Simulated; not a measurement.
We consider cubic perovskite TlMnCl₃, described by rVV10 (plane waves, PAW).

Run with plane-wave cutoff 520 eV, 8×8×8 k mesh, Fermi–Dirac smearing 0.01 eV, spin-polarised start, scalar-relativistic PAW data made under PBE.

Pressure at four volumes; x = ln(V/25.389 Å³). One pressure is withheld.

| V (Å³/atom) | x | P (GPa) |
|---|---|---|
| 23.865 | -0.0619 | ? |
| 24.373 | -0.0408 | 1.82 |
| 25.389 | 0.0000 | 0.00 |
| 26.912 | 0.0583 | -2.07 |

### Question
Pass a parabola P(x) through the three rows shown, estimate the bulk modulus and its pressure derivative near zero pressure, and predict the withheld pressure.

### Answer
Slopes between the rows: (0.00 − (1.82))/(0.0000 − (-0.0408)) = -44.61 and (-2.07 − (0.00))/(0.0583 − (0.0000)) = -35.51 GPa. Their difference over the span 0.0991 is c = 9.10/0.0991 = 91.8 GPa, so P(x) = 1.82 + (-44.61)(x − (-0.0408)) + 91.8 (x − (-0.0408))(x − (0.0000)). At the middle row B = −dP/dx = −[-44.61 + 91.8 × 0.0408] = 40.9 GPa, and B′ = dB/dP = 2c/B = 4.5. At x = -0.0619 the parabola gives 2.88 GPa; the run gives 2.89 GPa. The Birch–Murnaghan fit to the energies at all volumes has B0 = 40.6 GPa and B′ = 4.6.

Note: the cell holds one Mn, so the run is ferromagnetic (5 μB per cell); this order was assumed, not searched for or taken from measurement, and antiferromagnetic order was not tried; the cell was held cubic at every volume with no relaxation of the atoms, so it can be a saddle point above a distorted one.

Spin–orbit coupling is not included; it can shift volumes and moduli of such heavy elements.
